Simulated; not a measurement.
# The (332) surface of fcc La in its 1x1 cell, outermost plane spacing 0.56 Å in the ideal cut

Method: r2SCAN, at the PBE geometry (plane waves to 500 eV, PAW).

Slab: 19 atoms, 10.1 Å thick at the start (thin: gaps and levels are the slab's own); k 10x3x1, smearing 0.1 eV, dipole-corrected; single point; on the structure that PBE left under its start's symmetry; no spin, no spin-orbit, no U.

- surface energy (mean of both faces) = 48 meV/Å²
- work function of the top face = 3.07 eV
- cost = around 12 core-minutes (rough)
